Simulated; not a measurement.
## A computed series for GaCuSe2: response to strain

Start from GaCuSe$_{2}$ in the chalcopyrite structure (space group I-42d, No. 122).

```
CELL_PARAMETERS angstrom
     -2.80390     2.80390     5.54824
      2.80390    -2.80390     5.54824
      2.80390     2.80390    -5.54824
ATOMIC_POSITIONS crystal
  Cu 0.75000 0.25000 0.50000
  Cu 0.00000 0.00000 0.00000
  Ga 0.25000 0.75000 0.50000
  Ga 0.50000 0.50000 0.00000
  Se 0.12136 0.12500 0.49636
  Se 0.62864 0.62500 0.50364
  Se 0.37500 0.87864 0.00364
  Se 0.87500 0.37136 0.99636
```

Cartesian axes are those of the cell as printed.

Strains are applied to the cell and any free atomic positions relax; under biaxial strain the out-of-plane vector relaxes too.

Calculations: r2SCAN (PAW, scalar-relativistic without spin-orbit coupling), earlier PAW set.

Notes on the quantities. energy relative to the base: free energy F.

| change | energy relative to the base | band gap | volume per atom |
|---|---|---|---|
| base | 0 meV/atom | 0.57 eV | 21.81 Å³ |
| biaxial strain −0.62 %, plane normal [001], relaxed out of plane | +0.4 meV/atom | (withheld) | (withheld) |
| biaxial strain +2.13 %, plane normal [001], relaxed out of plane | (withheld) | 0.48 eV | 22.18 Å³ |
| isotropic strain −4.67 % | +112 meV/atom | 1.29 eV | 18.89 Å³ |
| uniaxial strain ε_xx = −5.24 % | +19 meV/atom | (withheld) | 20.67 Å³ |
| uniaxial strain ε_yy = −0.81 % | +0.4 meV/atom | 0.61 eV | 21.63 Å³ |
| uniaxial strain ε_zz = −3.32 % | +7.5 meV/atom | 0.71 eV | 21.09 Å³ |
| tensor shear ε_xy = −3.86 % | +18 meV/atom | 0.51 eV | 21.78 Å³ |

Some entries are withheld; estimate them.


- biaxial strain −0.62 %, plane normal [001], relaxed out of plane, band gap: 0.60 eV
- biaxial strain −0.62 %, plane normal [001], relaxed out of plane, volume per atom: 21.70 Å³
- biaxial strain +2.13 %, plane normal [001], relaxed out of plane, energy relative to the base: +5.1 meV/atom
- uniaxial strain ε_xx = −5.24 %, band gap: 0.79 eV

Whether these cells are dynamically stable was not tested. The final runs are not spin-polarised.
